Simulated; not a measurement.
This concerns the formation energy of RbAu (CsCl type, Pm-3m) from the elements. Reaction: Rb (bcc) + Au (fcc) → RbAu (CsCl type). A negative value means that the right-hand side lies lower. The value is per atom of the solid.

RbAu (CsCl type, Pm-3m), 2 atoms in the cell, k-point mesh 12×12×12 on the run's own vectors.
```
CELL_PARAMETERS angstrom
      4.19492     0.00000     0.00000
      0.00000     4.19492     0.00000
      0.00000     0.00000     4.19492
ATOMIC_POSITIONS crystal
  Rb 0.50000 0.50000 0.50000
  Au 0.00000 0.00000 0.00000
```

Rb (bcc, Im-3m), 1 atom in the cell, k-point mesh 16×16×16 on the run's own vectors. Conventional cell: a = 5.6684 Å, b = 5.6684 Å, c = 5.6684 Å, α = 90.00°, β = 90.00°, γ = 90.00°.

Au (fcc, Fm-3m), 1 atom in the cell, k-point mesh 24×24×24 on the run's own vectors. Conventional cell: a = b = c = 4.158 Å, α = β = γ = 90.00°.

All numbers come from an electronic-structure code, plane waves with PAW, the program's default PAW set, cutoff 500 eV. The structures are at rest with PBE; other levels are single points on them. Neutral cells; Fermi-Dirac smearing of at most 0.10 eV in the solids, energies taken to zero width. The lattices are those relaxed with PBE, so at other levels the solids can be strained. A dispersion term (D3(BJ), or D4 for r2SCAN) was computed beside these levels and is taken off wherever the name lacks it. Static lattices, no vibrational contributions. Spin-orbit coupling is left out.

Problem. Estimate the value that r2SCAN returns for this input.

Solution. -0.30 eV/atom, for Rb (bcc) + Au (fcc) → RbAu (CsCl type).
